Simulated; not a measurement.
System: Al-vacancy pair (Al on one host Zr site, one O site vacant) in monoclinic ZrO2 (charge state +1). The step: one O atom jumps into the vacancy from a nearby O site (Al-vacancy distance between ideal sites 2.06 → 2.17 Å); the atom moves 2.57 Å along (-0.01, -0.13, 0.46) of the unit cell; the moving atom starts with neighbours Al at 1.92; O at 2.44, O at 2.47; Zr at 2.06, Zr at 2.11 Å and ends with Al at 1.85; Zr at 2.08, Zr at 2.18 Å. DFT values are from the program (plane-wave PAW, 420 eV unless said) in a cell of 96 host sites, spin-restricted, static, with no finite-size correction. The charge state is imposed; whether it is stable for some Fermi level was not computed. Forms of the defect that were not tried may lie lower. For the PBE band: the saddle point's order was not checked.

| Level | Forward barrier (eV) | Cost of the band or of the saddle's single point |
|---|---|---|
| CHGNet universal potential (has no charge state), its own band | 0.71 | - |
| PBE, the Γ point alone, band relaxed | 1.12 | roughly 17 core-minutes |
| PBE, a 2×2×2 k-point mesh shifted by half a step, same geometries | 1.10 | very roughly 3 core-minutes |
| r2SCAN at 500 eV, the Γ point alone, same geometries | (withheld) | very roughly 60 core-seconds |

**Question.** Fill in the missing entries.

**Answer.** 
- r2SCAN at 500 eV, the Γ point alone, same geometries, Forward barrier (eV): 1.25

The program is a code for electronic structure.
